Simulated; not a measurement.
# Lu, response to strain

Take Lu in the hcp (Mg type) structure (space group P6_3/mmc, No. 194; relaxed with 0.1 eV smearing) as the base.

```xyz
2
Lattice="3.5061 0.0000 0.0000 -1.7531 3.0364 0.0000 0.0000 0.0000 5.4821" Properties=species:S:1:pos:R:3 pbc="T T T"
Lu     0.0000     2.0243     4.1116
Lu     1.7531     1.0121     1.3705
```

Cartesian axes are those of the cell as printed.

Strains are applied to the cell and any free atomic positions relax; under biaxial strain the out-of-plane vector relaxes too.

All numbers come from PBE (PAW, no spin-orbit coupling), earlier PAW set.

Notes on the quantities. in-plane stress: mean in-plane stress (compression positive).

```json
[
 {"case": "base", "out-of-plane strain": "–", "shortest interatomic distance": "3.407 Å", "in-plane stress": "–"},
 {"case": "biaxial strain −4.15 %, plane normal [001], relaxed out of plane", "out-of-plane strain": "+2.31 %", "shortest interatomic distance": "3.361 Å", "in-plane stress": "+5.0 GPa"},
 {"case": "biaxial strain −3.20 %, plane normal [001], relaxed out of plane", "out-of-plane strain": "+1.70 %", "shortest interatomic distance": "3.394 Å", "in-plane stress": "+3.8 GPa"},
 {"case": "biaxial strain −3.15 %, plane normal [001], relaxed out of plane", "out-of-plane strain": "+1.67 %", "shortest interatomic distance": "3.396 Å", "in-plane stress": "+3.7 GPa"},
 {"case": "biaxial strain −1.14 %, plane normal [001], relaxed out of plane", "out-of-plane strain": "+0.57 %", "shortest interatomic distance": "3.406 Å", "in-plane stress": "+1.3 GPa"},
 {"case": "biaxial strain −0.43 %, plane normal [001], relaxed out of plane", "out-of-plane strain": "(withheld)", "shortest interatomic distance": "3.407 Å", "in-plane stress": "+0.5 GPa"},
 {"case": "biaxial strain +2.51 %, plane normal [001], relaxed out of plane", "out-of-plane strain": "-1.12 %", "shortest interatomic distance": "3.414 Å", "in-plane stress": "-2.5 GPa"},
 {"case": "biaxial strain +3.83 %, plane normal [001], relaxed out of plane", "out-of-plane strain": "-1.66 %", "shortest interatomic distance": "3.418 Å", "in-plane stress": "-3.6 GPa"},
 {"case": "isotropic strain −1.80 %", "out-of-plane strain": "–", "shortest interatomic distance": "3.346 Å", "in-plane stress": "–"},
 {"case": "uniaxial strain ε_zz = +1.05 %", "out-of-plane strain": "–", "shortest interatomic distance": "(withheld)", "in-plane stress": "–"}
]
```

Question: Some entries are withheld; estimate them.

Answer: 
- biaxial strain −0.43 %, plane normal [001], relaxed out of plane, out-of-plane strain: +0.21 %
- uniaxial strain ε_zz = +1.05 %, shortest interatomic distance: 3.431 Å

No phonon test of stability was made.
